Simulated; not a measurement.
For cubic perovskite BaZrO₃, PBE+SOC (PAW) gives:

| Property | Value |
|---|---|
| lattice constant a | 4.227 Å |
| bulk modulus B0 | 150 GPa |
| band gap at the measured cell | 3.21 eV |

### Question
What does PBE0 (PAW) give for the same quantities?

### Answer

- lattice constant a: 4.192 Å (falls by 0.8 %)
- bulk modulus: 166 GPa (grows by 11 %)
- band gap at the measured cell: 5.47 eV (increases by 2.26 eV)

For comparison: lattice constant a 4.191 Å (measured, temperature not stated, not corrected to a static lattice; as tabulated in Evaestov et al. (2010), arXiv:1010.1170); bulk modulus 189 GPa (measured, temperature not stated, not corrected to a static lattice; as tabulated in Sepliarsky et al. (2023), arXiv:2212.03924); band gap 5.3 eV (measured, temperature not stated, no zero-point or thermal correction, first of three measured values (5.3, 4.86, 4.8); as tabulated in Lindman et al. (2015), arXiv:1503.06612).

Changes are worked out from the printed values.

Unless a cell is named, each level is at its own relaxed cell (PBE+SOC 15.11, PBE0 14.73 Å³/atom).

Spin–orbit coupling is included only where a level's name says +SOC; with heavier elements it mostly lowers gaps and can invert bands. Density-functional gaps are differences of (generalised) Kohn–Sham levels.

The program's density-functional and Hartree–Fock values are scalar-relativistic unless marked +SOC, with PAW data made under PBE.
